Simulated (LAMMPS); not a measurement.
Symmetric tilt boundaries about [001] in Ge (diamond structure) at 0 K, each the lowest of many starting structures.

Level of theory: classical force field (static), pair style tersoff, file SiCGe.tersoff (SiCGe.tersoff-Si(D)-Ge), run in LAMMPS.

```json
[
 {"rotation (°)": "22.6", "energy": "1.07 J/m²", "Σ": "13", "excess volume": "0.17 Å", "plane": "(510)"},
 {"rotation (°)": "28.1", "energy": "0.977 J/m²", "Σ": "17", "excess volume": "0.12 Å", "plane": "(410)"},
 {"rotation (°)": "36.9", "energy": "0.767 J/m²", "Σ": "5", "excess volume": "0.15 Å", "plane": "(310)"},
 {"rotation (°)": "53.1", "energy": "0.761 J/m²", "Σ": "5", "excess volume": "0.10 Å", "plane": "(210)"},
 {"rotation (°)": "67.4", "energy": "0.856 J/m²", "Σ": "13", "excess volume": "0.05 Å", "plane": "(320)"},
 {"rotation (°)": "73.7", "energy": "1.05 J/m²", "Σ": "25", "excess volume": "0.24 Å", "plane": "(430)"}
]
```

Caution: for some boundaries under three starts reached the lowest energy, so a lower structure may have been missed.
